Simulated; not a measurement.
Worked calculations on one periodic cell of amorphous IGZO (In10Ga10Zn10O40): In10Ga10Zn10O40, 70 atoms, volume 895.3 Å³, made by a melt-quench on the CHGNet potential and relaxed with DFT. O atoms were pushed apart under 1.9 Å during the dynamics, to hinder bonds among them. It is a model cell: composition and starting density were chosen by hand, and all elements were melted together. Cycles of charging were run to anneal it. All values below come from PBE, scalar-relativistic without spin-orbit coupling (plane waves to 420 eV, PAW). Sampling: a 2×2×2 Γ-centred mesh; Fermi-Dirac width 0.02 eV; no spin polarisation. Its volume was held where the quench left it, its shape was held as a cube, and it stands at a mean pressure of 1.8 GPa with stress components up to 3.5 GPa; the relaxation ran on the zone centre alone. Its density went from a set 5.82 to 5.82 g/cm³. The cell is small and was quenched far faster than a real film, so it is one sample of the glass.

### Question
Count formal charges (In +3, Ga +3, Zn +2, O -2). What does the count lead one to expect at the Fermi level, and what does the calculation give?

### Answer
10 × (+3) + 10 × (+3) + 10 × (+2) + 40 × (-2) = 0. The charges balance, so the anion-derived valence states can be full and a gap can open. On this mesh the highest filled and lowest empty level lie 0.78 eV apart, the PBE gap of this cell, with a localised state at one edge or both.

The cell was scaled and its atoms relaxed again at each volume (the zone centre alone): 868.5 Å³, 3.35 GPa; 895.3 Å³, 1.70 GPa; 949.1 Å³, -2.10 GPa.

### Question
Estimate the bulk modulus over this range from B = −dP/d ln V.

### Answer
Between the ends: −(-2.10 − 3.35) / ln(949.1/868.5) = 61 GPa, a mean over the range at 0 K with the atoms relaxed.
